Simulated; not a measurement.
PbS, alloy series

Start from PbS in the rock salt structure (space group Fm-3m, No. 225).

```
CELL_PARAMETERS angstrom
      0.00000     2.95134     2.95134
      2.95134     0.00000     2.95134
      2.95134     2.95134     0.00000
ATOMIC_POSITIONS crystal
  S  0.00000 0.00000 0.00000
  Pb 0.50000 0.50000 0.50000
```

The other end (x = 1) is PbTe in the rock salt structure (space group Fm-3m, No. 225): 33.42 Å³/atom, gap 0.65 eV.

Te replaces a fraction x of S; each row is one arrangement (x, atoms in the cell, starting space group or random), fully relaxed.

All numbers come from Kohn–Sham DFT with the PBEsol functional, run with PAW and 420 eV plane waves, no SOC.

Notes on the quantities. mixing energy: to 0.01 eV only: unlike meshes or grids; deviation of the volume from the linear: Vegard-type) interpolation; gap character: in this cell's own zone, which can be folded.

```csv
change,mixing energy,deviation of the volume from the linear,band gap,gap character
base,–,–,0.19 eV,–
"x(Te) = 0.667, 6 atoms, P-3m1",+17 meV/atom,-0.8 %,0.45 eV,"indirect, A → L"
"x(Te) = 0.75, 8 atoms, I4/mmm",+0.04 eV/atom,+0.6 %,0.11 eV,direct at X
"x(Te) = 0.75, 8 atoms, P4/mmm",?,?,0.08 eV,direct at X
```

Complete the table.


- x(Te) = 0.75, 8 atoms, P4/mmm, mixing energy: +0.05 eV/atom
- x(Te) = 0.75, 8 atoms, P4/mmm, deviation of the volume from the linear: +0.5 %

Each cell is one ordered arrangement of few atoms, which overstates ordering effects compared with a random alloy. With Pb and Te present, leaving out spin-orbit coupling can change the band edges. Whether these cells are dynamically stable was not tested. A zero or small gap of PbS and Pb4Te3S can be the functional's error rather than a property of the material. k-point labels follow each cell's own Brillouin zone.
